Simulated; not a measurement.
The starting structures come from a database of crystals and need not be the phases stable at ambient conditions.

 Where the default PAW files enter, the runs use the earlier of the program's two default sets.

By LDA and PBEsol, the system below comes out a metal.

Given:

```yaml
crystal:
  lattice:
    - [3.73003, 0.00000, 0.00000]
    - [0.00000, 5.75601, 0.00000]
    - [0.00000, 0.00000, 6.11156]
  atoms:
    - { symbol: Ge, position: [0.25000, 0.81393, 0.58801] }
    - { symbol: Ge, position: [0.75000, 0.18607, 0.41199] }
    - { symbol: Ge, position: [0.75000, 0.68607, 0.08801] }
    - { symbol: Ge, position: [0.25000, 0.31393, 0.91199] }
    - { symbol: Pt, position: [0.25000, 0.00185, 0.19271] }
    - { symbol: Pt, position: [0.75000, 0.99815, 0.80729] }
    - { symbol: Pt, position: [0.75000, 0.49815, 0.69271] }
    - { symbol: Pt, position: [0.25000, 0.50185, 0.30729] }
```

Space group of this cell: Pnma. The cell is taken as given; by PBEsol its mean pressure is -2.0 GPa.

The current runs along the normal of the first two printed vectors. All runs by the program, plane waves and PAW, without spin-orbit coupling; the base is PBEsol.

| run | mean pressure (GPa) | G/A, both spins (10¹⁵ S/m²) |
|---|---|---|
| base | -2.0 | 0.38 |
| all lengths scaled by 0.98 | 10.1 | 0.39 |
| all lengths scaled by 1.02 | -10.7 | ___ |
| lda in place of pbesol | -5.7 | 0.39 |
| lengths across the current scaled by 0.98, ions clamped | 5.7 | 0.39 |
| lengths across the current scaled by 1.02, ions clamped | -8.1 | 0.38 |
| lengths along the current scaled by 0.97, ions clamped | 3.7 | 0.39 |
| lengths along the current scaled by 1.03, ions clamped | -6.6 | 0.39 |

What belongs in the gaps?


- all lengths scaled by 1.02, G/A, both spins (10¹⁵ S/m²): 0.37
